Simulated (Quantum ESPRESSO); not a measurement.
Checking a run of Quantum ESPRESSO on LaCO₄ (P2_12_12_1, 24 atoms in the cell). The aim is a self-consistent single point with DFT, LDA (PZ), plane waves, GBRV 1.5 ultrasoft (LDA) pseudopotentials.

This input was run:

```fortran
&control
    calculation = 'scf',
    prefix = 'laco4',
    outdir = './tmp',
    pseudo_dir = './',
    tprnfor = .true.,
    tstress = .true.,
/
&system
    ibrav = 8,
    celldm(1) = 9.8349756807,
    celldm(2) = 1.492348559741,
    celldm(3) = 1.728422338981,
    nat = 23,
    ntyp = 3,
    ecutwfc = 40,
    ecutrho = 200,
    occupations = 'smearing',
    smearing = 'fermi-dirac',
    degauss = 0.000734986,
/
&electrons
    conv_thr = 1.0d-10,
    mixing_beta = 0.4,
/
ATOMIC_SPECIES
La   138.9055  la_lda_v1.uspp.F.UPF
C     12.0110  c_lda_v1.2.uspp.F.UPF
O     15.9990  o_lda_v1.2.uspp.F.UPF
ATOMIC_POSITIONS alat
La    0.5129700000    0.5780910616    0.2892514784
La    0.9870300000    0.9142574982    1.1534626479
La    0.0129700000    0.1680832183    1.4391708605
La    0.4870300000    1.3242653415    0.5749596911
C     0.0044900000    0.0709611740    0.2975479057
C     0.4955100000    1.4213873857    1.1617590751
C     0.5044900000    0.6752131059    1.4308744333
C     0.9955100000    0.8171354539    0.5666632638
O     0.4932400000    0.2986338703    0.6613289553
O     0.0067600000    1.1937146894    1.5255401248
O     0.9932400000    0.4475404096    1.0670933836
O     0.5067600000    1.0448081502    0.2028822141
O     0.2033700000    0.8980505928    0.6906084298
O     0.2966300000    0.5942979670    1.5548195993
O     0.7033700000    1.3404722468    1.0378139092
O     0.7966300000    0.1518763129    0.1736027397
O     0.0135400000    0.6711837647    0.3601167943
O     0.4864600000    0.8211647950    1.2243279638
O     0.5135400000    0.0749905151    1.3683055447
O     0.9864600000    1.4173580446    0.5040943752
O     0.2371500000    0.1308192747    0.2049044683
O     0.2628500000    1.3615292850    1.0691156378
O     0.7371500000    0.6153550051    1.5235178707
O     0.7628500000    0.8769935546    0.6593067012
K_POINTS automatic
5 3 3  0 0 0
```

Output, abridged:

```
     G-vector sticks info
     --------------------
     sticks:   dense  smooth     PW     G-vecs:    dense   smooth      PW
     Sum        2299    1841    507               117243    83941   12141

     bravais-lattice index     =            8
     lattice parameter (alat)  =       9.8350  a.u.
   [... lines left out ...]
        18        O      tau(  18) = (   0.4864600   0.8211648   1.2243280  )
        19        O      tau(  19) = (   0.5135400   0.0749905   1.3683055  )
        20        O      tau(  20) = (   0.9864600   1.4173580   0.5040944  )
        21        O      tau(  21) = (   0.2371500   0.1308193   0.2049045  )
        22        O      tau(  22) = (   0.2628500   1.3615293   1.0691156  )
        23        O      tau(  23) = (   0.7371500   0.6153550   1.5235179  )

     number of k points=    23  Fermi-Dirac smearing, width (Ry)=  0.0007
                       cart. coord. in units 2pi/alat
        k(    1) = (   0.0000000   0.0000000   0.0000000), wk =   0.0444444
        k(    2) = (   0.0000000   0.0000000   0.1928541), wk =   0.0888889
        k(    3) = (   0.0000000   0.2233616   0.0000000), wk =   0.0888889
   [... 20 lines left out ...]

     Dense  grid:   117243 G-vectors     FFT dimensions: (  45,  72,  80)

     Smooth grid:    83941 G-vectors     FFT dimensions: (  40,  60,  72)

     Initial potential from superposition of free atoms

     starting charge     149.8852, renormalised to     150.0000

     negative rho (up, down):  3.374E-01 0.000E+00
     Self-consistent Calculation

     iteration #  1     ecut=    40.00 Ry     beta= 0.40

     negative rho (up, down):  3.306E-01 0.000E+00

     total energy              =    -938.44753552 Ry
     estimated scf accuracy    <       5.13957299 Ry

     iteration #  2     ecut=    40.00 Ry     beta= 0.40

     negative rho (up, down):  3.061E-01 0.000E+00

     total energy              =    -937.57468927 Ry
     estimated scf accuracy    <      16.53797526 Ry

     iteration #  3     ecut=    40.00 Ry     beta= 0.40

     negative rho (up, down):  2.942E-01 0.000E+00

     total energy              =    -939.51466371 Ry
     estimated scf accuracy    <       7.51318080 Ry

   [... 33 blocks of this kind left out ...]

     iteration # 37     ecut=    40.00 Ry     beta= 0.40

     negative rho (up, down):  2.655E-01 0.000E+00

     total energy              =    -940.08946913 Ry
     estimated scf accuracy    <          1.1E-10 Ry

     iteration # 38     ecut=    40.00 Ry     beta= 0.40

     negative rho (up, down):  2.655E-01 0.000E+00
     End of self-consistent calculation

     the Fermi energy is     3.9572 ev

!    total energy              =    -940.08946913 Ry
     estimated scf accuracy    <          4.7E-11 Ry
     smearing contrib. (-TS)   =      -0.00100932 Ry
     internal energy E=F+TS    =    -940.08845980 Ry

     convergence has been achieved in  38 iterations

     negative rho (up, down):  2.655E-01 0.000E+00

     Forces acting on atoms (cartesian axes, Ry/au):

     atom    1 type  1   force =     0.00366866   -0.02099150   -0.01559848
     atom    2 type  1   force =     0.00866910   -0.00760879    0.07143060
     atom    3 type  1   force =    -0.00090115   -0.01370623   -0.02548856
     atom    4 type  1   force =    -0.01004075    0.06688805   -0.03507028
   [... lines left out ...]
     Total force =     0.441112     Total SCF correction =     0.000013
   [... lines left out ...]

     negative rho (up, down):  2.655E-01 0.000E+00
          total   stress  (Ry/bohr**3)                   (kbar)     P=     -163.18
  -0.00109964  -0.00003217  -0.00002755         -161.76       -4.73       -4.05
  -0.00003217  -0.00107332   0.00001793           -4.73     -157.89        2.64
  -0.00002755   0.00001793  -0.00115485           -4.05        2.64     -169.88

   JOB DONE.
```

Problem. Is anything amiss in this input, and did it matter?

Solution. The run is not sound. The fault is an atom count that does not match the list of atoms. The program trusts the stated count: too many runs off the end of the list, too few drops the last atoms with only a warning. Here the last O atom was left out, so the run describes a cell with an oxygen vacancy. To fix it, make the count match the list. The run converged in 38 iterations without an error; against the sound input the pressure goes from -16.06 to -16.32 GPa and the largest force goes from 2.578 to 5.244 eV/Å. The full log also holds: “Warning: card O     0.7628500000    0.8769935546    0.6593067012 ignored” and “c_bands:  5 eigenvalues not converged”.

The sound input it was made from differs as follows (other fixes are possible):
```diff
-    nat = 23,
+    nat = 24,
```

With that input, the run converged in 20 iterations: free energy E − TS -13231.7112 eV; Fermi level (on the code's own zero) 3.80 eV; pressure -16.06 GPa; largest force (vector length) 2.578 eV/Å (DFT, LDA (PZ), plane waves, GBRV 1.5 ultrasoft (LDA) pseudopotentials).

On the sound input: the starting cell comes from a database of computed structures (which also holds hypothetical and non-ambient phases and stackings), without a prior relaxation at this level. Its lattice was rescaled by a random factor within 2.5 % of one. With a pressure of about -16 GPa the cell is away from its equilibrium volume at this level. Forces in this geometry exceed 1 eV/Å. The run is not spin-polarised, though LaCO₄ has an odd number of electrons per formula unit; a magnetic state was not tried and may lie lower.
